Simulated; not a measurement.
A self-consistent single point of Ba2HfS4 (I4/mmm, 7 atoms in the cell) with the unnamed code.

Method: LDA (PW92), default PAW files made with PBE (plane waves; the unnamed code).

```yaml
crystal:
  lattice:
    - [-2.47359, 2.47359, 7.92650]
    - [2.47359, -2.47359, 7.92650]
    - [2.47359, 2.47359, -7.92650]
  atoms:
    - { symbol: Ba, position: [0.35780, 0.35780, 0.00000] }
    - { symbol: Ba, position: [0.64220, 0.64220, 0.00000] }
    - { symbol: Hf, position: [0.00000, 0.00000, 0.00000] }
    - { symbol: S, position: [0.50000, 0.00000, 0.50000] }
    - { symbol: S, position: [0.00000, 0.50000, 0.50000] }
    - { symbol: S, position: [0.83864, 0.83864, 0.00000] }
    - { symbol: S, position: [0.16136, 0.16136, 0.00000] }
```

Reference input (self-consistent single point, DFT, LDA (PW92), plane waves, default PAW files made with PBE): basis.ecutwfc = 420 eV; kpoints.mp_grid.grid = 6 6 6; hamiltonian.xc = lda; hamiltonian.pseudopotentials = {kind: paw} (the program's default PAW files); scf.occupations.method = fixed. This run's input differs from it in these lines:

Unnamed-code input:
```diff
@@ -18,3 +18,3 @@
   mp_grid:
-    grid: [6, 6, 6]
+    grid: [9, 9, 9]
 hamiltonian:
```

Log, with long lists cut:

```
SCF iter   1: F=—  HF=-30528.051851 eV  |F-HF|=—  |Δ(HF+E_count)|=         —  Δρ=6.15e-3  dr2=1.13e-1  ethr=1.77e-3  ⟨swp⟩=5.0  Hψ=10816  notcnv=0  defer=314
all-band conjugate gradients solve this SCF's bands
preconditioner: auto → Resta (q_TF=auto, 2.302 Å⁻¹)
SCF iter   2: F=—  HF=-30528.026939 eV  |F-HF|=—  |Δ(HF+E_count)|=   2.49e-2  Δρ=2.74e-3  dr2=1.24e-2  ethr=1.62e-4  ⟨swp⟩=2.9  Hψ=4937  notcnv=0  defer=365
   [... lines left out ...]
SCF iter   5: F=—  HF=-30528.023309 eV  |F-HF|=—  |Δ(HF+E_count)|=   1.04e-4  Δρ=1.05e-4  dr2=2.67e-5  ethr=4.74e-7  ⟨swp⟩=2.0  Hψ=5093  notcnv=0  defer=345
SCF iter   6: F=—  HF=-30528.023446 eV  |F-HF|=—  |Δ(HF+E_count)|=   1.37e-4  Δρ=3.45e-5  dr2=2.92e-6  ethr=3.81e-8  ⟨swp⟩=2.0  Hψ=5517  notcnv=0  defer=252
SCF iter   7: F=—  HF=-30528.023448 eV  |F-HF|=—  |Δ(HF+E_count)|=   1.19e-6  Δρ=7.36e-6  dr2=2.24e-7  ethr=4.18e-9  ⟨swp⟩=2.0  Hψ=5547  notcnv=0  defer=252
SCF iter   8: F=-30528.023448 eV  HF=-30528.023448 eV  |F-HF|=8.65e-9  |Δ(HF+E_count)|=   6.94e-8  Δρ=2.38e-6  dr2=1.73e-8  ethr=1.43e-10  ⟨swp⟩=15.1  Hψ=19471  notcnv=0
SCF 1 converged in 8 iterations: F = -30528.023448 eV  dr2 = 1.73e-8
Free energy (F): -30528.023448 eV
Internal energy: -30528.023448 eV  (E = F + TS)
E sigma→0 (E₀):  -30528.023448 eV
Fermi energy:    7.167771 eV
--- Forces (eV/Å), atoms counted from 1 ---
  atom   1  Ba     0.00000000    -0.00000000     0.09203774
  atom   2  Ba     0.00000000    -0.00000000    -0.09203774
  atom   3  Hf     0.00000000     0.00000000     0.00000000
  atom   4  S      0.00000000     0.00000000    -0.00000000
  atom   5  S      0.00000000     0.00000000    -0.00000000
  atom   6  S      0.00000000    -0.00000000     0.05641644
  atom   7  S     -0.00000000     0.00000000    -0.05641644
--- Stress (GPa, compression-positive) ---
       -3.876305      -0.000000       0.000000
       -0.000000      -3.876305      -0.000000
        0.000000      -0.000000      -4.284729
  P = ⅓ Tr σ = -4.0124 GPa (-40.124 kbar)
  The stress holds the Pulay correction. Without it, at fixed plane waves, as pw.x and ABINIT print it: P = -4.0232 GPa
```

The run converged in 8 iterations. Against the reference run the free energy stays essentially unchanged (within 1 meV/atom), the pressure stays at -4.01 GPa, the largest force stays at 0.092 eV/Å and the gap on the mesh goes from 0.734 to 0.756 eV.

The starting cell comes from a database of computed structures (which also holds hypothetical and non-ambient phases and stackings), without a prior relaxation at this level. Spin-orbit coupling is off. With a pressure of about -4 GPa the cell is away from its equilibrium volume at this level. The unnamed code's pressure includes its estimate of the finite-basis (Pulay) stress.
